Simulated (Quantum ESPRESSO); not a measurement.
# Input and output of a self-consistent single point for CuI (F-43m, 2 atoms in the cell) (Quantum ESPRESSO)

Method: PBEsol, PseudoDojo standard norm-conserving (PBESOL) pseudopotentials (plane waves; Quantum ESPRESSO).

Input as run:

```fortran
&control
 calculation = 'scf'
 prefix = 'CuI'
 outdir = './tmp/'
 pseudo_dir = './'
 tprnfor = .true.
 tstress = .true.
/
&system
 ibrav = 0
 nat = 2
 ntyp = 2
 ecutwfc = 95
 occupations = 'smearing'
 smearing = 'fermi-dirac'
 degauss = 0.0036749
/
&electrons
 conv_thr = 1.0d-10
 mixing_beta = 0.4
/
ATOMIC_SPECIES
Cu    63.5460  Cu.upf
I    126.9045  I.upf
CELL_PARAMETERS angstrom
   0.000000000     3.040125000     3.040125000
   3.040125000     0.000000000     3.040125000
   3.040125000     3.040125000     0.000000000
ATOMIC_POSITIONS bohr
Cu    0.000000000    0.000000000    0.000000000
I     2.872501817    2.872501817    2.872501817
K_POINTS automatic
5 5 5  0 0 0
```

Log, with long lists cut:

```
     Message from routine setup:
     using ibrav=0 with symmetry is DISCOURAGED, use correct ibrav instead
     G-vector sticks info
     --------------------
     sticks:   dense  smooth     PW     G-vecs:    dense   smooth      PW
     Sum        1735    1735    499                47447    47447    7239

     bravais-lattice index     =            0
     lattice parameter (alat)  =       8.1247  a.u.
     unit-cell volume          =     379.2285 (a.u.)^3
     number of atoms/cell      =            2
     number of atomic types    =            2
     number of electrons       =        26.00
     number of Kohn-Sham states=           17
     kinetic-energy cutoff     =      95.0000  Ry
     charge density cutoff     =     380.0000  Ry
     scf convergence threshold =      1.0E-10
     mixing beta               =       0.4000
     number of iterations used =            8  plain     mixing
     Exchange-correlation= PBESOL
                           (   1   4  10   8   0   0   0)

     crystal axes: (cart. coord. in units of alat)
               a(1) = (   0.000000   0.707107   0.707107 )
               a(2) = (   0.707107   0.000000   0.707107 )
               a(3) = (   0.707107   0.707107   0.000000 )

     reciprocal axes: (cart. coord. in units 2 pi/alat)
               b(1) = ( -0.707107  0.707107  0.707107 )
               b(2) = (  0.707107 -0.707107  0.707107 )
               b(3) = (  0.707107  0.707107 -0.707107 )

     ./Cu.upf
     Pseudo is Norm-conserving + core correction, Zval = 19.0
     Using radial grid of 1492 points,  6 beta functions with:

     ./I.upf
     Pseudo is Norm-conserving + core correction, Zval =  7.0
     Using radial grid of 1182 points,  8 beta functions with:

     atomic species   valence    mass     pseudopotential
     Cu               19.00    63.54600     Cu( 1.00)
     I                 7.00   126.90450     I ( 1.00)

     24 Sym. Ops. (no inversion) found

   Cartesian axes

     site n.     atom                  positions (alat units)
         1        Cu     tau(   1) = (   0.0000000   0.0000000   0.0000000  )
         2        I      tau(   2) = (   0.3535534   0.3535534   0.3535534  )

     number of k points=    10  Fermi-Dirac smearing, width (Ry)=  0.0037
                       cart. coord. in units 2pi/alat
        k(    1) = (   0.0000000   0.0000000   0.0000000), wk =   0.0160000
        k(    2) = (   0.1414214   0.1414214  -0.1414214), wk =   0.1280000
        k(    3) = (   0.2828427   0.2828427  -0.2828427), wk =   0.1280000
   [... 7 lines left out ...]

     Dense  grid:    47447 G-vectors     FFT dimensions: (  54,  54,  54)

     Initial potential from superposition of free atoms

     starting charge      25.9996, renormalised to      26.0000

     Self-consistent Calculation

     iteration #  1     ecut=    95.00 Ry     beta= 0.40
     Davidson diagonalization with overlap
     ethr =  1.00E-02,  avg # of iterations =  5.4

     Threshold (ethr) on eigenvalues was too large:
     Diagonalizing with lowered threshold

     Davidson diagonalization with overlap
     ethr =  2.98E-04,  avg # of iterations =  2.5

     total energy              =    -404.80397696 Ry
     estimated scf accuracy    <       0.08403973 Ry

     iteration #  2     ecut=    95.00 Ry     beta= 0.40
     Davidson diagonalization with overlap
     ethr =  3.23E-04,  avg # of iterations =  3.0

     total energy              =    -404.82951752 Ry
     estimated scf accuracy    <       0.03283944 Ry

     iteration #  3     ecut=    95.00 Ry     beta= 0.40
     Davidson diagonalization with overlap
     ethr =  1.26E-04,  avg # of iterations =  2.5

     total energy              =    -404.83305022 Ry
     estimated scf accuracy    <       0.00177547 Ry

   [... 8 blocks of this kind left out ...]

     iteration # 12     ecut=    95.00 Ry     beta= 0.40
     Davidson diagonalization with overlap
     ethr =  9.86E-13,  avg # of iterations =  2.1

     total energy              =    -404.83352364 Ry
     estimated scf accuracy    <          4.2E-10 Ry

     iteration # 13     ecut=    95.00 Ry     beta= 0.40
     Davidson diagonalization with overlap
     ethr =  9.86E-13,  avg # of iterations =  2.0

     End of self-consistent calculation

          k = 0.0000 0.0000 0.0000 (  5961 PWs)   bands (ev):

  -104.6009 -62.1822 -62.1822 -62.1822  -7.4444   2.9541   2.9541   2.9541
     4.7476   4.7476   6.5791   6.5791   6.5791   7.5396  11.4060  11.4060
    11.4060

          k = 0.1414 0.1414-0.1414 (  5946 PWs)   bands (ev):

  -104.6009 -62.1822 -62.1822 -62.1822  -7.2724   2.2437   2.9652   2.9652
     4.7374   4.7374   5.5363   6.3191   6.3191   8.6265  11.5230  11.8490
    11.8490

   [... 8 blocks of this kind left out ...]

     the Fermi energy is     7.0876 ev

!    total energy              =    -404.83352364 Ry
     estimated scf accuracy    <          5.9E-12 Ry
     smearing contrib. (-TS)   =      -0.00000015 Ry
     internal energy E=F+TS    =    -404.83352350 Ry

     The total energy is F=E-TS. E is the sum of the following terms:
     one-electron contribution =    -352.37411835 Ry
     hartree contribution      =     183.89656195 Ry
     xc contribution           =     -54.18824785 Ry
     ewald contribution        =    -182.16771925 Ry

     convergence has been achieved in  13 iterations

     Forces acting on atoms (cartesian axes, Ry/au):

     atom    1 type  1   force =     0.00000000    0.00000000    0.00000000
     atom    2 type  2   force =     0.00000000    0.00000000    0.00000000

     Total force =     0.000000     Total SCF correction =     0.000000

          total   stress  (Ry/bohr**3)                   (kbar)     P=      -29.20
  -0.00019847  -0.00000000  -0.00000000          -29.20       -0.00       -0.00
  -0.00000000  -0.00019847  -0.00000000           -0.00      -29.20       -0.00
  -0.00000000  -0.00000000  -0.00019847           -0.00       -0.00      -29.20

   JOB DONE.
```

The run converged in 13 iterations.

The starting cell has typed, rounded lattice constants, without a prior relaxation at this level. Its lattice was rescaled by up to half a per cent.
